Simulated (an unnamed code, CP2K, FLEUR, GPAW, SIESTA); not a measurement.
**Sr₂Sb (I4/mmm, 6 atoms in the cell) computed with different codes at matched settings**

Self-consistent single point.

```xyz
6
Lattice="-2.5296 2.5296 8.9255 2.5296 -2.5296 8.9255 2.5296 2.5296 -8.9255" Properties=species:S:1:pos:R:3 pbc="T T T"
Sr     2.5296     0.0000     0.0000
Sr     0.0000     2.5296     0.0000
Sr     0.0000     0.0000     5.7464
Sr     0.0000     0.0000    12.1046
Sb     0.0000     0.0000     2.4040
Sb     0.0000     0.0000    15.4470
```

Shared settings, as the unnamed code writes them: kpoints.mp_grid.grid = 4 4 4; scf.occupations.method = fermi_dirac; scf.occupations.width = 0.1 eV. Potentials and cutoffs stand in the table.

| code | model | pressure (GPa) | largest force (eV/Å) | cutoff |
|---|---|---|---|---|
| SIESTA | LDA PW92, numerical atomic orbitals DZP, PseudoDojo LDA standard norm-conserving potentials (rewritten from UPF to PSML) | 0.52 | 0.211 | grid 300 Ry |
| unnamed code | LDA (PW92), PAW files made with PBE | -2.66 | 0.092 | default |
| GPAW | LDA (Perdew-Wang 92), GPAW PAW datasets LDA (gpaw-data 1.0.1) | -2.58 | 0.082 | 600 eV |
| CP2K | LDA (Pade form), GPW, DZVP-MOLOPT-PBE-GTH basis, GTH-PBE potentials (POTENTIAL_UZH) | -1.31 | 0.056 | grid 500 Ry |
| FLEUR | LDA (Perdew-Zunger), all-electron FLAPW (FLEUR), scalar-relativistic valence | – | 0.091 | Kmax 3.8 1/bohr |

Size of the force on each atom (eV/Å): Sizes of forces hide their directions.

| code | Sr1 | Sr2 | Sr3 | Sr4 | Sb5 | Sb6 |
|---|---|---|---|---|---|---|
| SIESTA | 0.000 | 0.000 | 0.086 | 0.086 | 0.211 | 0.211 |
| unnamed code | 0.000 | 0.000 | 0.025 | 0.025 | 0.092 | 0.092 |
| GPAW | 0.000 | 0.000 | 0.027 | 0.027 | 0.082 | 0.082 |
| CP2K | 0.000 | 0.000 | 0.014 | 0.014 | 0.056 | 0.056 |
| FLEUR | 0.000 | 0.000 | 0.022 | 0.022 | 0.091 | 0.091 |

A dash marks a value that a program does not give, or that is left out as unsure.

No clean gap comes from SIESTA, GPAW and CP2K: levels at the Fermi energy touch, overlap or are partly filled at this smearing.

On the unnamed code's run: spin-orbit coupling is off.

The spread over the programs that give each value: pressure within 3.18 GPa; largest force within 0.155 eV/Å.

SIESTA and CP2K use small atom-centred bases, whose incompleteness enters pressures, forces and empty levels differently from a plane-wave cutoff. FLEUR treats all electrons, but the usual bases taken here (sphere radii, linearisation, local orbitals, empty states) were not tested for convergence, so the values are no reference for the others. The unnamed code's pressure is given at a fixed set of plane waves, as the other plane-wave codes print theirs. In the pressure, SIESTA (by 3.14) and CP2K (by 1.31) lie more than 1 GPa from the median of the plane-wave programs. In the force vectors, SIESTA (by 0.125) lies more than 0.08 eV/Å from the median of the plane-wave programs.

The starting cell comes from a database of computed structures (which also holds hypothetical and non-ambient phases and stackings), without a prior relaxation at this level. Its lattice was rescaled by a random factor within 2.5 % of one.

Left out of this page: Elk (not drawn, or without a comparable value).

Keys are those of the unnamed code.
